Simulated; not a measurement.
Given:

```
AlAs
1.0
    0.00000     2.84360     2.84360
    2.86422    -0.02062     2.86422
    2.86422     2.86422    -0.02062
As Al
1 1
Cartesian
  4.29051   4.26539   4.26539
  0.00582   0.00000   0.00000
```

No spin polarisation.

Method: PBE (plane waves to 420 eV, PAW, no spin-orbit coupling). Settings: 10×10×10 k-points, 0.05 eV Fermi–Dirac smearing.

Q: Predict the smallest direct gap, pressure, space group and band gap.

A: The smallest direct gap is 1.71 eV. The pressure (mean of the normal stresses, compression positive) is 0.01 GPa and the space group is Imm2 (No. 44). The band gap is 1.43 eV.

The cells carry an imposed strain or load. Stability against distortions was not tested. The cell was made from AlAs in the zinc blende structure (space group F-43m, No. 216) by this change: tensor shear ε_yz = −0.72 %.

The program is a quantum-chemistry and plane-wave code.
